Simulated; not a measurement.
# Defect calculation: B_Zr in ZrB2 (P6/mmm)

Computed with PBE, PAW (plane waves to 420 eV). Cell and caveats: 108-site cell; 4×3×4 shifted k-points; start: the Zr site; finite-size errors of tenths of an eV; the relaxation kept the symmetry of the starting site; flagged in the runs: a host that isn't quite at rest in this cell.

Neighbours after relaxation, in Å: of the B atom: B 2.55, B 2.55, B 2.55, B 2.55, B 2.55, B 2.55, B 2.55, B 2.55 (the shell may go on).

Formation energies E_f are those of the neutral cell. Chemical conditions: B-rich (Δμ(B) = 0.00 eV, Δμ(Zr) = -3.06 eV; only phases computed here count, gases as isolated molecules at 0 K); Zr-rich (Δμ(B) = -1.53 eV, Δμ(Zr) = 0.00 eV; only phases computed here count, gases as isolated molecules at 0 K). Reference phases: B: alpha boron, Zr: hcp Zr.

```json
[
 {"charge": "0", "moment (μB)": "not spin-polarised", "largest move off a lattice site (Å)": "0.06", "E_f, B-rich (eV)": "5.70", "E_f, Zr-rich (eV)": "10.28"}
]
```

Flagged in the runs: a host that isn't quite at rest in this cell.

All states together cost roughly 16 core-minutes.
